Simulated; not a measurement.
Foreign atoms on the W site of W (bcc): r2SCAN energies against size misfit

Each row is the r2SCAN formation energy in eV of one foreign atom X on a W site (X_W), against the perfect crystal and the reservoirs in brackets. Δr is the covalent radius of X less that of W (Cordero and co-workers, 2008), a crude measure of size in ionic or metallic hosts. An elastic picture makes the cost grow as Δr²; charge, bonding and the reservoirs' own cohesion aren't in it, and the scatter shows how much they weigh.

Plane-wave PAW calculations with the program, its default PAW set, cutoff 500 eV. The structures are at rest with PBE, within the held lattices; other levels are single points on them. Neutral cells; Fermi-Dirac smearing of at most 0.10 eV in the solids, energies taken to zero width. The lattices are those relaxed with PBE, so at other levels the solids can be strained. A dispersion term (D3(BJ), or D4 for r2SCAN) was computed beside these levels and is taken off wherever the name lacks it. Static lattices, no vibrational contributions. Spin-orbit coupling is left out. No Hubbard U is applied. No correction for cell size. Mesh and cell size may move defect energies by 0.1 eV or more.
- A cell is symmetric and got no random move, so less symmetric positions weren't tried (all rows).
- A relaxation starts from a structure prepared with the learned potential CHGNet (all rows).
- A relaxation runs on a coarser mesh than the energies (all rows).

```
system                            Δr (Å)  Δr² (Å²)  r2SCAN
--------------------------------  ------  --------  ------
1. Ti_W (64 sites; Ti (hcp))       -0.02     0.000   -0.80
2. Re_W (64 sites; Re (hcp))       -0.11     0.012    0.14
3. Nb_W (64 sites; Nb (bcc))        0.02     0.000   -0.38
4. Ir_W (64 sites; Ir (fcc))       -0.21     0.044     ___
5. Si_W (64 sites; Si (diamond))   -0.51     0.260    0.49
6. Cl_W (64 sites; Cl2 (gas))      -0.60     0.360    4.49
7. Pt_W (64 sites; Pt (fcc))       -0.26     0.068    0.95
8. Al_W (64 sites; Al (fcc))       -0.41     0.168   -0.03
```

### Question
Fit a straight line of the r2SCAN energy against Δr² to the complete rows and predict the withheld entry.

### Answer
With x = Δr² and y = the r2SCAN energy, the seven complete rows give Σx = 0.868, Σy = 4.86, Σx² = 0.230192, Σxy = 1.80504. The slope is b = (nΣxy − ΣxΣy)/(nΣx² − (Σx)²) = 9.811 and the intercept a = (Σy − bΣx)/n = -0.522 eV. The fitted rows themselves scatter about the line by 1.00 eV (root mean square; median size 0.80), most for row 5 (-1.54). For row 4, x = 0.044 gives y = -0.522 + (9.811) × (0.044) = -0.09 eV. The run itself gives 0.81 eV, so the line misses by 0.90 eV. Over all rows the energies spread by 1.53 eV about their mean and by 0.98 eV about the line, so about 59 % of their variance goes with the size misfit; so few rows show no cause.
